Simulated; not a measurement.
A 48-atom cell of Os on the Mo site in monolayer 1H MoS2, charge 0, off equilibrium (a step of a relaxation). The numbers are results of PBE, PAW (plane waves to 420 eV), not measurements. 3×3×1 Γ-centred k-points, no spin polarisation. The relaxation began from host sites, with small random moves.

```
48
Lattice="12.739 0.000 0.000 -6.369 11.032 0.000 0.000 0.000 20.000" Properties=species:S:1:pos:R:3 pbc="T T T"
Os    -0.021     1.839     9.944
S      1.650     0.929    11.547
S      1.581     0.938     8.381
Mo    -1.566     4.633    10.039
S     -0.008     3.665    11.505
S     -0.053     3.663     8.414
Mo    -3.190     7.353    10.007
S     -1.594     6.427    11.564
S     -1.591     6.428     8.432
Mo    -4.759    10.168     9.984
S     -3.179     9.187    11.563
S     -3.180     9.193     8.445
Mo     3.141     1.834     9.960
S      4.771     0.925    11.566
S      4.770     0.922     8.432
Mo     1.635     4.557    10.014
S      3.201     3.732    11.581
S      3.243     3.676     8.452
Mo    -0.001     7.364    10.001
S      1.585     6.431    11.564
S      1.587     6.442     8.433
Mo    -1.591    10.116    10.008
S     -0.004     9.196    11.570
S     -0.006     9.191     8.431
Mo     6.360     1.838    10.000
S      7.956     0.920    11.570
S      7.960     0.925     8.444
Mo     4.772     4.590    10.002
S      6.365     3.670    11.565
S      6.373     3.674     8.430
Mo     3.180     7.359    10.007
S      4.778     6.428    11.568
S      4.774     6.431     8.445
Mo     1.594    10.121    10.001
S      3.185     9.201    11.558
S      3.193     9.192     8.441
Mo     9.542     1.824     9.943
S     11.162     0.894    11.511
S     11.195     0.932     8.470
Mo     7.963     4.605     9.998
S      9.599     3.712    11.582
S      9.606     3.690     8.411
Mo     6.364     7.351     9.993
S      7.958     6.433    11.555
S      7.968     6.440     8.441
Mo     4.812    10.081     9.963
S      6.407     9.180    11.518
S      6.418     9.161     8.423
```

Problem. Which atoms (counted from 1) feel the largest forces, and how much energy is released by the end of this relaxation?

Solution. 
```csv
atom,Fx,Fy,Fz,size (eV/Å)
Mo13,1.65,0.95,0.72,2.04
Mo4,-1.10,-0.17,-1.29,1.71
Mo37,-0.22,0.88,1.29,1.58
Mo16,-0.35,1.26,-0.85,1.56
Mo10,-0.14,-1.50,-0.12,1.51
Os1,1.21,-0.20,0.87,1.51
```
Relaxation lowers the energy by 0.96 eV.
